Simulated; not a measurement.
MoSe2 with two functionals, holes 5.0×10^21 cm⁻³

The parent structure is MoSe$_{2}$ (space group P6_3/mmc, No. 194; a = 3.277 Å, c = 12.731 Å; layered, stacked along the Cartesian z axis).

(Cell as relaxed with PBE-D3(BJ).)

Levels (PAW, earlier PAW set): PBE-D3(BJ) (420 eV, no spin-orbit coupling); r2SCAN+rVV10 (500 eV, no spin-orbit coupling).

Each level relaxes its own structure.

```csv
base,PBE-D3(BJ),r2SCAN+rVV10
volume per atom,19.73 Å³,20.64 Å³
lattice parameter a,327.7 pm,330.5 pm
band gap,0.74 eV,0.99 eV
```

The change: holes 5.0×10^21 cm⁻³, on a uniform background at fixed cell.

```csv
quantity,PBE-D3(BJ),r2SCAN+rVV10
gap between the host's bands,0.77 eV,1.01 eV
shift of the gap caused by the change,+0.03 eV,+0.03 eV
Fermi level relative to the doped band's edge (positive inside the band; to 0.05 eV),+0.60 eV,+0.65 eV
```

PBE-D3(BJ)'s gap between the host's bands lies 0.24 eV below r2SCAN+rVV10's; the two agree on the shift of the gap caused by the change. Neither level is exact; r2SCAN+rVV10 is the comparison here, not a measurement.

Charged cell with a jellium background: band edges are those of the host's band count, energies are not comparable with the neutral cell, and many-body gap narrowing is missing. No phonon test of stability was made.
